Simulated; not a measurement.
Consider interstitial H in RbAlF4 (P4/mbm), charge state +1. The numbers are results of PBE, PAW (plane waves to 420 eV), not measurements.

Settings: 96 host sites, the relaxed PBE lattice, the Γ point alone, smearing 0.01 eV, spin-restricted, no image-charge correction. No zero-point or tunnelling terms. The charge state is imposed; whether it is stable for some Fermi level was not computed. Sites that were not tried may lie lower.

The step: a concerted move, in which H travels most; the atom moves 2.55 Å along (-0.25, -0.25, 0.27) of the unit cell; the moving atom starts with neighbours 2 F at 1.15, F at 2.19 Å and ends with F at 1.05, F at 1.26 Å. On the band's own sampling the forward barrier is 0.89 eV. Harmonic modes of the moving H atom alone, all others held, come from finite differences of 0.015 Å. The saddle point's order was not checked.

Give the atom's modes at both geometries.

start 33.8, 39.4, 43.3 THz; saddle point 15.0i, 15.8 and 109.7 THz.

What attempt frequency and zero-point change of the barrier follow from these modes alone, and what classical rate at 700 K?

ν = (33.8 × 39.4 × 43.3) / (15.8 × 109.7) ≈ 33 THz. The zero-point energy changes the barrier by h/2 × (125.5 − 116.6) THz = 0.019 eV. The classical rate is ν exp(−0.89/0.0603) ≈ 1e7 s⁻¹. One atom's modes give a rough prefactor, not that of the whole cell.
